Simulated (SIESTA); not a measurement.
Input and output of a self-consistent single point for PdIn (P1, 2 atoms in the cell) (SIESTA).

Method: GGA revPBE, numerical atomic orbitals TZP, PseudoDojo PBE standard norm-conserving potentials (rewritten from UPF to PSML) run with SIESTA.

```yaml
crystal:
  lattice:
    - [3.25000, 0.00000, 0.00000]
    - [0.00000, 3.25000, 0.00000]
    - [0.00000, 0.00000, 3.25000]
  atoms:
    - { symbol: In, position: [0.49495, 0.50150, 0.49350] }
    - { symbol: Pd, position: [0.00505, 0.99850, 0.00650] }
```

Reference input (self-consistent single point, DFT, GGA revPBE, numerical atomic orbitals TZP, PseudoDojo PBE standard norm-conserving potentials (rewritten from UPF to PSML)): XC.functional = GGA; XC.authors = revPBE; potentials = PseudoDojo PBE standard; PAO.BasisSize = TZP; PAO.EnergyShift = 0.005 Ry; MeshCutoff = 300 Ry; kgrid.MonkhorstPack = 10 10 10; OccupationFunction = FD; ElectronicTemperature = 1160.45 K; MaxSCFIterations = 150; SCF.Mixer.Method = Broyden; SCF.Mixer.Weight = 0.1. This run's input differs from it in these lines:

```diff
@@ -26,3 +26,3 @@
 PAO.EnergyShift              0.005 Ry
-MeshCutoff                   300 Ry
+MeshCutoff                   240 Ry
 %block kgrid.MonkhorstPack
```

Output (repeated stretches shortened):

```
        iscf     Eharris(eV)        E_KS(eV)     FreeEng(eV)     dDmax    Ef(eV) dHmax(eV)
   scf:    1    -5481.663752    -5495.217697    -5495.238771  1.236446 -5.056751  5.092705
   scf:    2    -5496.366931    -5495.833518    -5495.855178  0.185118 -4.960462  3.881888
   scf:    3    -5496.549103    -5496.365972    -5496.389324  0.326390 -4.757898  1.360706
   scf:    4    -5496.316042    -5496.371299    -5496.393838  0.121583 -4.957235  1.204147
   scf:    5    -5496.431144    -5496.416775    -5496.440129  0.061076 -4.890970  0.046695
   scf:    6    -5496.414348    -5496.415782    -5496.439058  0.007608 -4.912362  0.207274
   scf:    7    -5496.416962    -5496.416835    -5496.440256  0.009708 -4.898362  0.009006
   scf:    8    -5496.416848    -5496.416842    -5496.440258  0.000293 -4.898792  0.003026
   scf:    9    -5496.416847    -5496.416845    -5496.440258  0.000180 -4.899109  0.000612
   scf:   10    -5496.416845    -5496.416845    -5496.440258  0.000014 -4.899102  0.000427
SCF Convergence by DM+H criterion
max |DM_out - DM_in|         :     0.0000137350
max |H_out - H_in|      (eV) :     0.0004274863
SCF cycle converged after 10 iterations

Using DM_out to compute the final energy and forces

siesta: E_KS(eV) =            -5496.4168

siesta: E_KS - E_eggbox =     -5496.4168

siesta: Atomic forces (eV/Ang):
     1    0.174227   -0.052368    0.224988
     2   -0.169037    0.051068   -0.218895
   Tot    0.005190   -0.001300    0.006093
   Max    0.224988
   Res    0.164729    sqrt( Sum f_i^2 / 3N )
   Max    0.224988    constrained

Stress tensor Voigt[x,y,z,yz,xz,xy] (kbar):      -81.11      -81.62      -80.81        0.51       -1.73        0.43
(Free)E + p*V (eV/cell)    -5494.7009
Target enthalpy (eV/cell)    -5496.4403

siesta: Program's energy decomposition (eV):
siesta: FreeEng =     -5496.440258

   [... lines left out ...]
siesta:    -0.050625    0.000269   -0.001081
siesta:     0.000269   -0.050944    0.000316
siesta:    -0.001081    0.000316   -0.050436

siesta: Cell volume =         34.328125 Ang**3

siesta: Pressure (static):
siesta:                Solid            Molecule  Units
siesta:           0.00055185          0.00049474  Ry/Bohr**3
siesta:           0.05066819          0.04542465  eV/Ang**3
siesta:          81.17938735         72.77831181  kBar
```

The run converged in 10 iterations. Against the reference run the free energy drops by 2.0 meV/atom, the pressure moves little (8.14 to 8.12 GPa) and the largest force stays at 0.289 eV/Å.

The starting cell has typed, rounded lattice constants, without a prior relaxation at this level. Its atoms were displaced at random from the sites of space group no. 221. Spin polarisation is off. Values carry the incompleteness of an atom-centred basis.
